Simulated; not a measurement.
## Response to strain in ZnF2

Take ZnF$_{2}$ in the rutile structure (space group P4_2/mnm, No. 136; a = 4.7173 Å, c = 3.1285 Å) as the base.

Strains are applied to the cell and any free atomic positions relax.

Level of theory: PBEsol, no spin-orbit coupling.

Notes on the quantities. pressure: mean of the normal stresses, compression positive.

```tsv
isotropic strain (%)	pressure (GPa)
-3	12.9
-2.4	?
-1.8	7.0
-1.2	4.5
-0.6	2.1
0	0.0
```

Problem. Fit P = P₀ − Bδ + Cδ² with δ = (1 + ε)³ − 1 to the rows shown and predict the withheld row.

Solution. Least squares on the printed values gives P₀ = 0.0 GPa, B = 110 GPa (at held cell shape), C = 434 GPa (largest residual 0.0 GPa); this predicts 9.9 GPa, and the run gives 9.8 GPa, in agreement.

Stability against distortions was not tested.
